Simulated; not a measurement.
```xyz
40
Lattice="5.7332 0.0000 0.0000 0.0000 5.7332 0.0000 0.0000 0.0000 46.0605" Properties=species:S:1:pos:R:3 pbc="T T T"
Cs     0.0000     0.0000    -0.0042
Cl     2.8666     2.8666    -0.1048
Pb     2.8666     2.8666     2.7837
Cl     2.8666     0.0000     2.8066
Cl     0.0000     2.8666     2.8066
Cs     0.0000     0.0000     5.6576
Cl     2.8666     2.8666     5.6426
Pb     2.8666     2.8666     8.5118
Cl     2.8666     0.0000     8.5063
Cl     0.0000     2.8666     8.5063
Cs     0.0000     0.0000    11.3994
Cl     2.8666     2.8666    11.3798
Pb     2.8666     2.8666    14.2383
Cl     2.8666     0.0000    14.2209
Cl     0.0000     2.8666    14.2209
Cs     0.0000     0.0000    17.1601
Cl     2.8666     2.8666    17.1181
Pb     2.8666     2.8666    19.9523
Cl     2.8666     0.0000    19.9042
Cl     0.0000     2.8666    19.9042
Cs     0.0000     0.0000    22.9601
Br     2.8666     2.8666    23.0101
Ca     2.8666     2.8666    25.9013
Br     2.8666     0.0000    25.8806
Br     0.0000     2.8666    25.8806
Cs     0.0000     0.0000    28.7825
Br     2.8666     2.8666    28.7863
Ca     2.8666     2.8666    31.6814
Br     2.8666     0.0000    31.6736
Br     0.0000     2.8666    31.6736
Cs     0.0000     0.0000    34.5720
Br     2.8666     2.8666    34.5686
Ca     2.8666     2.8666    37.4630
Br     2.8666     0.0000    37.4547
Br     0.0000     2.8666    37.4547
Cs     0.0000     0.0000    40.3410
Br     2.8666     2.8666    40.3485
Ca     2.8666     2.8666    43.2530
Br     2.8666     0.0000    43.2379
Br     0.0000     2.8666    43.2379
```

Values marked by level come from PBE (plane waves to 420 eV, PAW); r2SCAN (plane waves to 500 eV, PAW); HSE06 (plane waves to 420 eV, PAW). Geometries and values that name no level are of the first. No spin–orbit coupling; in lead halides it lowers the conduction edge strongly, so the gaps here are much wider than the same levels would give with it. Its k-point mesh 4×4×1, Fermi–Dirac width 0.01 eV. HSE06 ran on meshes of its own (3×3×1, 4×4×4); its edges and gaps are taken over the mesh and over extra points off it, mostly where PBE has its edges.

Question: This cell holds two materials in layers. Name them, and give its gap and valence band offset.

Answer: A (001) superlattice of 4 unit cells of CsPbCl3 and 4 of CsCaBr3 (both in the cubic perovskite type), in-plane lattice that of CsPbCl3; the cell holds Cs8Cl12Pb4Br12Ca4 (CsPbCl3 and CsCaBr3 held in this type, which need not be the stable form; untilted, as the cell's symmetry holds it, where a distortion can lie lower; ending in P4mm with a mean c/a of 1.00, so no longer cubic). Offsets are the edge of CsCaBr3 less that of CsPbCl3.
strain of bulk CsCaBr3 held on this lattice, in plane and along the normal: -0.64 %, then +0.19 %
PBE gap of the superlattice over the mesh and listed points off it: 2.39 eV
HSE06 gap of the superlattice over the mesh and listed points off it: 3.10 eV
r2SCAN gap of the superlattice over the mesh and listed points off it: 2.78 eV
valence offset, CsCaBr3 less CsPbCl3 (PBE): -1.08 eV
valence offset, CsCaBr3 less CsPbCl3 (HSE06 edges on the PBE line-up): -1.46 eV
